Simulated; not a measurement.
Consider SrMoO$_{3}$ in the cubic perovskite structure (space group Pm-3m, No. 221; a = 3.950 Å; a cell from a computed database, its experimental status unchecked).

Calculations: plane-wave PAW DFT at the PBEsol level (unnamed code 420 eV), no SOC.

One change was made to it. Results:

```tsv
quantity	base	after
density	6.24 g/cm³	7.54 g/cm³
shortest interatomic distance	1.975 Å	1.982 Å
```

Name the change that was made.
A. Sr → La
B. Mo → Cr
C. Mo → Ag

A, Sr → La. For comparison, the density in the other runs: Mo → Ag gives 6.21 g/cm³; Mo → Cr gives 5.73 g/cm³.

Stability against distortions was not tested. As relaxed here, LaMoO3 is a hypothetical phase, not in the database extracts checked. For SrAgO3 and SrCrO3 in this form, whether it has been made was not checked. No Hubbard U is applied and the magnetic state is the run's own (SrCrO3 ferromagnetic); small cells can't hold the antiferromagnetic order that many such compounds have, so gaps and moments can be off. Spin-polarised in the final run: SrCrO3; the other runs are not. An odd electron count without spin: LaMoO3 and SrAgO3. Many cubic perovskites are stable only at high temperature; tilts and polar distortions were not tested.
